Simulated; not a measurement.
# Sensitivity of a calculation on a (001) slab of GaN (cut from a parent of space group no. 186; 8 atoms in the cell) to its settings

```
CELL_PARAMETERS angstrom
      3.24568     0.00000     0.00000
     -1.62284     2.81084     0.00000
      0.00000     0.00000    22.51790
ATOMIC_POSITIONS crystal
  Ga 0.00000 0.00000 0.65969
  Ga 0.00000 0.00000 0.42708
  Ga 0.66667 0.33333 0.54347
  Ga 0.33333 0.66667 0.31086
  N  0.00000 0.00000 0.57230
  N  0.00000 0.00000 0.33970
  N  0.66667 0.33333 0.45653
  N  0.33333 0.66667 0.68914
```

Base run A: PBE, PAW files, self-consistent single point.

Its settings: kpoints.mp_grid.grid = 8 8 1; hamiltonian.xc = pbe; hamiltonian.pseudopotentials = {kind: paw} (the program's default PAW files); scf.occupations.method = cold; scf.occupations.width = 0.0037 Ry.

The starting cell was generated: these elements placed on a structure prototype, without a prior relaxation; it need not be a known phase or ordering of this composition. The slab is cut from that crystal, and its faces are unrelaxed. Its lattice was rescaled in the plane by a random factor within 2.5 % of one. Spin polarisation is off, though cut faces can carry moments; the slab shows no gap. The two faces of this cut differ, and no dipole correction was used. In the base run, forces exceed 1 eV/Å.

ΔF is the free energy per atom less that of run A. A dash stands where there is no value to compare (another energy zero or no entropy term, no result, no spin, no clean gap, or a mesh too coarse for one). Absolute energies have different zeros for different potentials, functionals, Hubbard and dispersion terms and are not compared across them.

Runs:
- B: vacuum of 10 angstrom (first run: 14 Å)
- C: hamiltonian.xc: pbe → pbesol [PBEsol]
- D: kpoints.mp_grid.grid: 8 8 1 → 23 23 1
- E: scf.occupations.method: cold → gaussian
- F: scf.convergence.dr2_threshold: default (1e-07 eV) → 1e-05 eV
- G: crystal.symmetry.detect: default → false
- H: scf.mixing.algorithm: default (the program chose MSR1) → msr1; scf.mixing.ndim: default → 3
- I: scf.mixing.preconditioner: default (the program chose LDOS) → kerker; scf.mixing.q_tf: default → 0.2

```
run  ΔF (meV/atom)  largest force (eV/Å)  k-points
---  -------------  --------------------  --------
A             0.00                 2.042        10
B            -1.94                 2.015        10
C                –                 1.926        10
D             1.80                 2.085        56
E            -1.26                 2.063        10
F             0.00                 2.042        10
G             0.00                 2.042        34
H             0.00                 2.042        10
I             0.00                 2.042        10
```

Run G against A: The free energy stays essentially unchanged (within 1 meV/atom) and the largest force stays at 2.042 eV/Å.

Run C against A: The largest force goes from 2.042 to 1.926 eV/Å.

Run B against A: The free energy goes down by 1.9 meV/atom and the largest force goes from 2.042 to 2.015 eV/Å.

Keys are those of the program.
